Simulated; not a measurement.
Base system: InSb in the zinc blende structure (space group F-43m, No. 216; a = 6.635 Å).

Level of theory: PBE (PAW, no SOC), earlier PAW set.

Before the change:

```
Quantity   Result
--------  -------
Pressure  0.0 GPa
Band gap     zero
```

One thing is altered: an isotropic linear strain of +3.14 %, atoms relaxed at fixed cell.

**Question.** Predict the new energy relative to the base.

**Answer.** The energy goes up by 33 meV/atom.

**Question.** How does this affect the pressure?

**Answer.** The pressure goes from zero to -2.7 GPa.

**Question.** What does the calculation give for the band gap after the change?

**Answer.** The band gap is still zero.

With Sb present, leaving out spin-orbit coupling can change the band edges. Stability against distortions was not tested. All final runs are without spin polarisation. A zero or small gap of InSb can be the functional's error rather than a property of the material.
